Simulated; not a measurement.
**(AlAs)4/(CdS)4 wurtzite (10-10) superlattice on AlAs (AlAs held in this type, which need not be the stable form)**

A (10-10) superlattice of 4 layers of AlAs and 4 of CdS (both in the wurtzite type), in-plane lattice that of AlAs; the cell holds Al8As8Cd8S8 (AlAs held in this type, which need not be the stable form). Offsets are the edge of CdS less that of AlAs.

Values marked by level come from PBE (plane waves to 420 eV, PAW); HSE06 (plane waves to 420 eV, PAW). Geometries and values that name no level are of the first. Spin–orbit coupling is left out; PBE gaps are too small against experiment. Its k-point mesh 6×4×1, Fermi–Dirac width 0.01 eV. HSE06 ran on meshes of its own (5×3×3); its edges and gaps are taken over the mesh and over extra points off it, mostly where PBE has its edges.

- period = 28.95 Å
- in-plane lattice vector = 4.042 Å
- strain of bulk CdS held on this lattice, in plane and along the normal = -3.68 and -2.72 %, then +3.47 %
- PBE gap of the superlattice over the mesh and listed points off it = 0.75 eV
- valence offset, CdS less AlAs (PBE) = -0.76 eV
- valence offset, CdS less AlAs (HSE06 edges on the PBE line-up) = -0.98 eV
- conduction offset, CdS less AlAs (HSE06 edges on the PBE line-up) = -1.25 eV
- alignment (HSE06 edges on the PBE line-up) = type II (staggered)

```yaml
crystal:
  lattice:
    - [4.04208, 0.00000, 0.00000]
    - [0.00000, 6.64291, 0.00000]
    - [0.00000, 0.00000, 28.95483]
  atoms:
    - { symbol: Al, position: [0.00000, 0.98774, 0.99990] }
    - { symbol: As, position: [0.00000, 0.35648, 0.00307] }
    - { symbol: Al, position: [0.50000, 0.47895, 0.04233] }
    - { symbol: As, position: [0.50000, 0.85360, 0.03850] }
    - { symbol: Al, position: [0.50000, 0.98027, 0.11956] }
    - { symbol: As, position: [0.50000, 0.35436, 0.12276] }
    - { symbol: Al, position: [0.00000, 0.47987, 0.16262] }
    - { symbol: As, position: [0.00000, 0.85422, 0.15974] }
    - { symbol: Al, position: [0.00000, 0.97987, 0.24035] }
    - { symbol: As, position: [0.00000, 0.35422, 0.24323] }
    - { symbol: Al, position: [0.50000, 0.48027, 0.28341] }
    - { symbol: As, position: [0.50000, 0.85436, 0.28020] }
    - { symbol: Al, position: [0.50000, 0.97895, 0.36063] }
    - { symbol: As, position: [0.50000, 0.35360, 0.36447] }
    - { symbol: Al, position: [0.00000, 0.48774, 0.40307] }
    - { symbol: As, position: [0.00000, 0.85648, 0.39990] }
    - { symbol: Cd, position: [0.00000, 0.00115, 0.48346] }
    - { symbol: S, position: [0.00000, 0.39350, 0.48037] }
    - { symbol: Cd, position: [0.50000, 0.52374, 0.52655] }
    - { symbol: S, position: [0.50000, 0.90301, 0.53279] }
    - { symbol: Cd, position: [0.50000, 0.01859, 0.61647] }
    - { symbol: S, position: [0.50000, 0.40152, 0.61034] }
    - { symbol: Cd, position: [0.00000, 0.51946, 0.65648] }
    - { symbol: S, position: [0.00000, 0.90155, 0.66240] }
    - { symbol: Cd, position: [0.00000, 0.01946, 0.74649] }
    - { symbol: S, position: [0.00000, 0.40155, 0.74057] }
    - { symbol: Cd, position: [0.50000, 0.51859, 0.78650] }
    - { symbol: S, position: [0.50000, 0.90152, 0.79263] }
    - { symbol: Cd, position: [0.50000, 0.02374, 0.87642] }
    - { symbol: S, position: [0.50000, 0.40301, 0.87018] }
    - { symbol: Cd, position: [0.00000, 0.50115, 0.91951] }
    - { symbol: S, position: [0.00000, 0.89350, 0.92260] }
```
